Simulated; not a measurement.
```xyz
90
Lattice="5.0496 0.0007 0.1174 0.0003 5.0508 -0.0388 -0.6319 1.4719 26.9748" Properties=species:S:1:pos:R:3 pbc="T T T"
C      0.4315     4.8925     1.6178
C      2.9563     4.8824     1.6766
C      0.4230     2.3609     1.6461
C      2.9477     2.3627     1.7047
C      1.7182     4.5822     0.8007
C      4.2430     5.1807     0.8553
C      1.7036     2.6336     0.8261
C      4.2284     2.0762     0.8890
C      4.1709     1.1115     3.5297
C      1.6453     1.1130     3.5056
C      4.1701     3.6393     3.5447
C      1.6462     3.6403     3.4514
C      0.4502     1.1067     2.5696
C      2.8840     1.1045     2.6259
C      0.3593     3.6335     2.5475
C      2.9750     3.6313     2.6086
C      0.3417     4.9145     5.2161
C      2.8666     4.9153     5.2748
C      0.3422     2.3894     5.2348
C      2.8669     2.3898     5.2935
C      1.6247     4.9040     4.3535
C      4.1494     4.9124     4.4120
C      1.6255     2.3877     4.3717
C      4.1503     2.3782     4.4305
C      4.0876     1.1412     7.1175
C      1.5628     1.1405     7.0602
C      4.0878     3.6661     7.0996
C      1.5630     3.6661     7.0395
C      0.3229     1.1336     6.1376
C      2.8441     1.1341     6.1963
C      0.3194     3.6589     6.1183
C      2.8479     3.6593     6.1770
C      0.2575     4.9424     8.7863
C      2.7859     4.9426     8.8452
C      0.2610     2.4169     8.8059
C      2.7821     2.4171     8.8644
C      1.5424     4.9356     7.9238
C      4.0672     4.9362     7.9811
C      1.5422     2.4103     7.9419
C      4.0670     2.4103     8.0020
C      4.0055     1.1733    10.6890
C      1.4808     1.1631    10.6304
C      4.0047     3.6898    10.6687
C      1.4799     3.6976    10.6098
C      0.2387     1.1611     9.7085
C      2.7634     1.1613     9.7673
C      0.2382     3.6867     9.6885
C      2.7631     3.6866     9.7472
C      0.1318     4.9677    12.3547
C      2.7477     4.9706    12.4153
C      0.2228     2.4438    12.3761
C      2.6565     2.4467    12.4328
C      1.4593     4.9613    11.5116
C      3.9849     4.9629    11.5359
C      1.4600     2.4378    11.4966
C      3.9839     2.4400    11.5898
C      3.9190     1.4739    14.2301
C      1.3941     0.9160    14.1757
C      3.9332     3.4221    14.2259
C      1.4084     4.0199    14.1625
C      0.1530     1.1891    13.2970
C      2.6777     1.1882    13.3557
C      0.1612     3.7088    13.2869
C      2.6860     3.7196    13.3455
Zr     2.5731     2.4739    15.8743
Zr     0.0482     4.9918    15.7965
Zr    -0.0419     2.4889    18.3709
Zr     2.4829     5.0149    18.4100
O      1.1303     3.6171    17.0822
O      1.3697     6.1459    17.0712
O      3.6550     3.8677    17.1375
O      3.8937     1.3385    17.1683
Zr     2.4205     2.5093    21.0147
Zr    -0.1039     5.0346    20.9371
O      3.8365     3.6054    19.7691
O      3.5889     6.1307    19.7479
O      1.3120     3.9190    19.7098
O      1.0643     1.3935    19.7238
Zr    -0.1649     2.5305    23.5421
Zr     2.3605     5.0547    23.5814
O      1.0043     3.6246    22.2417
O      1.2525     6.1502    22.2283
O      3.5288     3.9398    22.2963
O      3.7770     1.4137    22.3254
Zr     2.3296     2.5459    26.1576
Zr    -0.1948     5.0787    26.0800
O      3.7098     3.6811    24.9267
O      3.4695     6.2029    24.9079
O      1.1851     3.9258    24.8677
O      0.9450     1.4030    24.8844
```

The first 64 atoms are the substrate (C-dia), the rest the film (ZrO2-t).

These are PBE (plane waves to 420 eV, PAW) values and carry that method's errors. Spin–orbit coupling is left out; PBE gaps are too small against experiment. Its k-point mesh 5×5×1, Fermi–Dirac width 0.05 eV.

### Question
Describe the bonding at the interfaces and give the gap of the whole stack on this k-point mesh.

### Answer
A periodic stack without vacuum, tetragonal ZrO2 (1 1 0) on diamond (0 0 1) (film strained to the substrate, faces as cut): substrate slab C64, film Zr10O16, surface cells [[2, 0], [2, 2]] and [[0, -1], [1, 0]], film strained by -4.4 and -1.4 %, faces C/C and Zr/Zr as cut (like faces can put a slab off its formula).
interface area: 25.5 Å²
period: 26.99 Å
gaps between the outermost planes at the two interfaces: 1.67 and 1.67 Å
C–Zr contacts across the interfaces within 1.22 times the sum of covalent radii: 24, mean 2.59 Å
gap of the whole stack on the k-point mesh: 1.52 eV
spin-polarised check at this geometry: falls back to no moment
